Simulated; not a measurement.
Starting structure for the (0001) surface of hcp Ti, one row in 2 of the top plane missing (bottom of the slab: a bare face, its two planes held).

```
CELL_PARAMETERS angstrom
      2.93864     0.00000     0.00000
     -2.93864     5.08987     0.00000
      0.00000     0.00000    28.00000
ATOMIC_POSITIONS crystal
  Ti 0.66667 0.16667 0.29234
  Ti 0.66667 0.66667 0.29234
  Ti 0.33333 0.33333 0.37541
  Ti 0.33333 0.83333 0.37541
  Ti 0.66667 0.16667 0.45847
  Ti 0.66667 0.66667 0.45847
  Ti 0.33333 0.33333 0.54153
  Ti 0.33333 0.83333 0.54153
  Ti 0.66667 0.16667 0.62459
  Ti 0.66667 0.66667 0.62459
  Ti 0.33333 0.83333 0.70766
```

Method: PBE (plane waves to 420 eV, PAW).

Model: 11-atom slab, 11.6 Å thick at the start, 15x8x1 mesh, Fermi-Dirac 0.1 eV, dipole correction, 4 atoms held, the rest relaxed; held to the part of the start's symmetry that mesh and held atoms allow; no spin, no spin-orbit, no U. Held atoms (counted from 1): 1, 2, 3, 4.

Which atoms move most when this structure relaxes, how far, and what energy is gained?

the energy falls by 0.50 eV. It is one candidate, not shown to be the stable structure of the face. Moves over a fifth of the largest (Å, atoms counted from 1):

| atom | Δx | Δy | Δz |
|---|---|---|---|
| Ti11 | 0.00 | -0.75 | -0.34 |
| Ti9 | 0.00 | 0.07 | 0.21 |

Path of the relaxation:

```csv
step,E − E_final (eV),largest force component (eV/Å)
1,0.498,1.102
2,0.286,0.370
3,0.152,0.416
4,0.035,0.264
6,0.002,0.054
7,0.001,0.070
8,0.000,0.005
9,0.000,0.005
```
